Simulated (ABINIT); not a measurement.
# Worked example: self-consistent single point of NaCaMg₁₄ (Amm2, 16 atoms in the cell) in ABINIT

Method: LDA (PW92), norm-conserving pseudopotentials (PseudoDojo nc-sr-04 LDA standard) (plane waves; ABINIT).

Input:

```
# NaCaMg14, PseudoDojo nc-sr-04 LDA standard
pp_dirpath "./"
pseudos "Na.upf, Ca.upf, Mg.upf"
acell 19.5770826607 12.2144262659 12.2144262659
rprim
         1.0000000000    0.0000000000    0.0000000000
         0.0000000000    0.4983753607    0.8669613601
         0.0000000000   -0.4983753607    0.8669613601
natom 16
ntypat 3
znucl 11 20 12
typat 1 2 3 3 3 3 3 3 3 3 3 3 3 3 3 3
xred
         0.5000000000    0.6654900000    0.6654900000
         0.5000000000    0.1659400000    0.1659400000
         0.0000000000    0.1666400000    0.1666400000
         0.0000000000    0.6662000000    0.6662000000
         0.5000000000    0.1721500000    0.6645700000
         0.5000000000    0.6645700000    0.1721500000
         0.0000000000    0.1672600000    0.6665200000
         0.0000000000    0.6665200000    0.1672600000
         0.2383400000    0.3311400000    0.8301600000
         0.7616600000    0.8301600000    0.3311400000
         0.7616600000    0.3311400000    0.8301600000
         0.2383400000    0.8301600000    0.3311400000
         0.2441400000    0.3357800000    0.3357800000
         0.7558600000    0.3357800000    0.3357800000
         0.2493800000    0.8355300000    0.8355300000
         0.7506200000    0.8355300000    0.8355300000
ecut 88 Ry
occopt 3
tsmear 0.00367493
nband 99
kptopt 1
ngkpt 2 3 3
nshiftk 1
shiftk 0 0 0
nstep 50
tolvrs 1.0e-12
prtwf 0
prtden 0
enunit 1
```

Output (repeated stretches shortened):

```
 Symmetries : space group Am m 2 (# 38); Bravais oC (1-face-center ortho.)

 -outvars: echo values of preprocessed input variables --------
            acell      1.9577082661E+01  1.2214426266E+01  1.2214426266E+01 Bohr
             ecut      4.40000000E+01 Hartree
           enunit           1
              ixc       -1012
         kptrlatt        2    0    0      0    3    0      0    0    3
          kptrlen      3.65242146E+01
            natom          16
            nband          99
            ngfft         120      75      75
             nkpt           8
            nstep          50
             nsym           4
           ntypat           3
           occopt           3
            rprim      1.0000000000E+00  0.0000000000E+00  0.0000000000E+00
                       0.0000000000E+00  4.9837536070E-01  8.6696136010E-01
                       0.0000000000E+00 -4.9837536070E-01  8.6696136010E-01
          spgroup          38
           tolvrs      1.00000000E-12
           tsmear      3.67493000E-03 Hartree
            typat      1  2  3  3  3  3  3  3  3  3  3  3  3  3  3  3
             xred      5.0000000000E-01  6.6549000000E-01  6.6549000000E-01
                       5.0000000000E-01  1.6594000000E-01  1.6594000000E-01
                       0.0000000000E+00  1.6664000000E-01  1.6664000000E-01
                       0.0000000000E+00  6.6620000000E-01  6.6620000000E-01
                       5.0000000000E-01  1.7215000000E-01  6.6457000000E-01
                       5.0000000000E-01  6.6457000000E-01  1.7215000000E-01
                       0.0000000000E+00  1.6726000000E-01  6.6652000000E-01
                       0.0000000000E+00  6.6652000000E-01  1.6726000000E-01
                       2.3834000000E-01  3.3114000000E-01  8.3016000000E-01
                       7.6166000000E-01  8.3016000000E-01  3.3114000000E-01
                       7.6166000000E-01  3.3114000000E-01  8.3016000000E-01
   [... lines left out ...]
                       7.5062000000E-01  8.3553000000E-01  8.3553000000E-01
            znucl       11.00000   20.00000   12.00000

== DATASET  1 ==================================================================

 Real(R)+Recip(G) space primitive vectors, cartesian coordinates (Bohr,Bohr^-1):
 R(1)= 19.5770827  0.0000000  0.0000000  G(1)=  0.0510801  0.0000000  0.0000000
 R(2)=  0.0000000  6.0873691 10.5894356  G(2)=  0.0000000  0.0821373  0.0472169
 R(3)=  0.0000000 -6.0873691 10.5894356  G(3)=  0.0000000 -0.0821373  0.0472169
 Unit cell volume ucvol=  2.5239481E+03 bohr^3
 Angles (23,13,12)=  5.97851456E+01  9.00000000E+01  9.00000000E+01 degrees

 getcut: wavevector=  0.0000  0.0000  0.0000  ngfft= 120  75  75
         ecut(hartree)=     44.000   => boxcut(ratio)=   2.02907

12 -1012 1 -1 1968                            pspcod,pspxc,lmax,lloc,mmax
     nproj     2     2     0

12 -1012 2 -1 1724                            pspcod,pspxc,lmax,lloc,mmax
     nproj     2     2     2

12 -1012 1 -1 1510                            pspcod,pspxc,lmax,lloc,mmax
     nproj     2     2     0

   2.40368649E+04                                ecore*ucvol(ha*bohr**3)

_setup2: Arith. and geom. avg. npw (full set) are   35176.722   35176.717
--- !BeginCycle
solver: {iscf: 7, nstep: 50, nline: 4, wfoptalg: 0, }
tolerances: {tolvrs: 1.00E-12, }
...

     iter   Etot(hartree)      deltaE(h)  residm     vres2
 ETOT  1  -913.26330764993    -9.133E+02 3.173E-01 7.178E+03
 ETOT  2  -914.14010107907    -8.768E-01 1.811E-02 2.066E+03
 ETOT  3  -914.17542115583    -3.532E-02 3.347E-03 7.952E+00
 ETOT  4  -914.17565850630    -2.374E-04 9.190E-04 2.431E+00
 ETOT  5  -914.17578315266    -1.246E-04 7.269E-04 1.626E-01
 ETOT  6  -914.17578694393    -3.791E-06 4.227E-04 1.082E-03
 ETOT  7  -914.17578712478    -1.808E-07 2.607E-04 1.850E-05
 ETOT  8  -914.17578712678    -2.001E-09 1.377E-04 3.731E-06
 ETOT  9  -914.17578712719    -4.114E-10 7.676E-05 1.017E-07
 ETOT 10  -914.17578712714     4.854E-11 4.070E-05 4.123E-09
 ETOT 11  -914.17578712710     4.093E-11 2.316E-05 2.629E-10
 ETOT 12  -914.17578712717    -7.071E-11 1.317E-05 3.466E-11
 ETOT 13  -914.17578712715     1.944E-11 9.684E-06 9.492E-13
 At SCF step   13       vres2   =  9.49E-13 < tolvrs=  1.00E-12 =>converged.

 Cartesian components of stress tensor (hartree/bohr^3)
  sigma(1 1)=  7.13932271E-06  sigma(3 2)=  0.00000000E+00
  sigma(2 2)=  2.02427135E-05  sigma(3 1)=  0.00000000E+00
  sigma(3 3)=  1.14842883E-05  sigma(2 1)=  0.00000000E+00

 ----iterations are completed or convergence reached----

 reduced coordinates (array xred) for   16 atoms
       0.500000000000      0.665490000000      0.665490000000
       0.500000000000      0.165940000000      0.165940000000
       0.000000000000      0.166640000000      0.166640000000
       0.000000000000      0.666200000000      0.666200000000
       0.500000000000      0.172150000000      0.664570000000
       0.500000000000      0.664570000000      0.172150000000
       0.000000000000      0.167260000000      0.666520000000
       0.000000000000      0.666520000000      0.167260000000
       0.238340000000      0.331140000000      0.830160000000
       0.761660000000      0.830160000000      0.331140000000
       0.761660000000      0.331140000000      0.830160000000
       0.238340000000      0.830160000000      0.331140000000
       0.244140000000      0.335780000000      0.335780000000
       0.755860000000      0.335780000000      0.335780000000
       0.249380000000      0.835530000000      0.835530000000
       0.750620000000      0.835530000000      0.835530000000
 cartesian forces (eV/Angstrom) at end:
    1     -0.00000000000000    -0.00000000000000    -0.00187034043028
    2     -0.00000000000000    -0.00000000000000    -0.00980064951757
    3     -0.00000000000000    -0.00000000000000     0.06646329194231
    4     -0.00000000000000    -0.00000000000000     0.09977921743838
    5     -0.00000000000000     0.01909814067698     0.01514124951775
    6     -0.00000000000000    -0.01909814067698     0.01514124951775
    7     -0.00000000000000    -0.03423769429079    -0.08322755932742
    8     -0.00000000000000     0.03423769429079    -0.08322755932742
    9      0.00255617054022    -0.01031851274793     0.05150467620851
   10     -0.00255617054022     0.01031851274793     0.05150467620851
   [... lines left out ...]
 Fermi (or HOMO) energy (eV) =   3.84478   Average Vxc (eV)=  -8.92491
   [... lines left out ...]
 -38.83530  -37.02487  -20.54036  -20.49012  -20.48793  -18.36217  -18.30271  -18.29906
  -2.87476   -1.52524   -1.16971    1.56656    1.75227    1.80223    1.84612    1.91790
   1.94386    2.46160    2.65094    2.72975    2.88387    2.95337    3.04279    3.06381
   3.15320    3.15763    3.37142    3.40628    3.77128    3.94563    4.43545    5.81169
   5.86822    6.59137    6.60545    6.70652    6.79815    6.97157    7.02215    7.31196
   7.49142    7.49370    7.71969
 prteigrs : prtvol=0 or 1, do not print more k-points.

--- !EnergyTerms
comment             : Components of total free energy in Hartree
kinetic             :  5.14089873481574E+02
hartree             :  3.30937092928625E+02
xc                  : -1.21423967160593E+02
Ewald energy        : -4.21275285553302E+02
psp_core            :  9.52351790687205E+00
local_psp           : -9.60117086117965E+02
non_local_psp       : -2.65896634358533E+02
internal            : -9.14162488873322E+02
'-kT*entropy'       : -1.32982538301271E-02
total_energy        : -9.14175787127152E+02
total_energy_eV     : -2.48759882590346E+04
band_energy         : -2.07068629023353E+02
...

-Cartesian components of stress tensor (GPa)         [Pressure= -3.8116E-01 GPa]
- sigma(1 1)=  2.10046091E-01  sigma(3 2)=  0.00000000E+00
- sigma(2 2)=  5.95561092E-01  sigma(3 1)=  0.00000000E+00
- sigma(3 3)=  3.37879370E-01  sigma(2 1)=  0.00000000E+00

 Calculation completed.
```

The run converged in 13 iterations.

The starting cell comes from a database of computed structures (which also holds hypothetical and non-ambient phases and stackings), without a prior relaxation at this level. Its lattice was rescaled by a random factor within 2.5 % of one.

Cost on one core of a shared machine: roughly 70 min.
